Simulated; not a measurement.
Starting structure for the (212) surface of tetragonal indium in its 1x1 cell, outermost plane spacing 0.64 Å in the ideal cut.

```yaml
crystal:
  lattice:
    - [5.97098, 0.00000, 0.00000]
    - [-1.85632, 7.20933, 0.00000]
    - [0.00000, 0.00000, 26.50000]
  atoms:
    - { symbol: In, position: [0.43370, 0.78674, 0.30735] }
    - { symbol: In, position: [0.86740, 0.57348, 0.33143] }
    - { symbol: In, position: [0.30110, 0.36022, 0.35551] }
    - { symbol: In, position: [0.73480, 0.14696, 0.37960] }
    - { symbol: In, position: [0.16850, 0.93370, 0.40368] }
    - { symbol: In, position: [0.60220, 0.72044, 0.42776] }
    - { symbol: In, position: [0.03590, 0.50718, 0.45184] }
    - { symbol: In, position: [0.46959, 0.29392, 0.47592] }
    - { symbol: In, position: [0.90329, 0.08066, 0.50000] }
    - { symbol: In, position: [0.33699, 0.86740, 0.52408] }
    - { symbol: In, position: [0.77069, 0.65414, 0.54816] }
    - { symbol: In, position: [0.20439, 0.44088, 0.57224] }
    - { symbol: In, position: [0.63809, 0.22762, 0.59632] }
    - { symbol: In, position: [0.07179, 0.01436, 0.62040] }
    - { symbol: In, position: [0.50549, 0.80110, 0.64449] }
    - { symbol: In, position: [0.93919, 0.58784, 0.66857] }
    - { symbol: In, position: [0.37289, 0.37458, 0.69265] }
```

These are PBE (plane waves to 420 eV, PAW) values and carry that method's errors.

Model: 17-atom slab, 10.2 Å thick at the start (thin: gaps and levels are the slab's own), 7x5x1 mesh, Fermi-Dirac 0.1 eV, dipole correction, all atoms relaxed; start symmetry kept, larger cells not searched; no spin, no spin-orbit, no U.

Question: Which atoms move most when this structure relaxes, how far, and what energy is gained?

Answer: the energy falls by 0.20 eV. Moves over a fifth of the largest (Å, atoms counted from 1):

```csv
atom,Δx,Δy,Δz
In1,0.30,0.18,0.28
In17,-0.30,-0.18,-0.28
In2,0.24,0.30,0.15
In16,-0.24,-0.30,-0.15
In3,0.22,0.19,0.17
In15,-0.22,-0.19,-0.17
In4,0.21,0.21,-0.10
In14,-0.21,-0.21,0.10
In5,0.07,0.23,0.00
In13,-0.07,-0.23,0.00
In6,0.07,0.15,0.15
In12,-0.07,-0.15,-0.15
In7,0.05,0.09,0.04
In11,-0.05,-0.09,-0.04
In8,0.09,0.01,0.03
In10,-0.09,-0.01,-0.03
```

Path of the relaxation:

```tsv
step	E − E_final (eV)	largest force component (eV/Å)
1	0.202	0.212
2	0.098	0.130
3	0.027	0.051
4	0.014	0.071
5	0.002	0.022
6	0.000	0.011
```
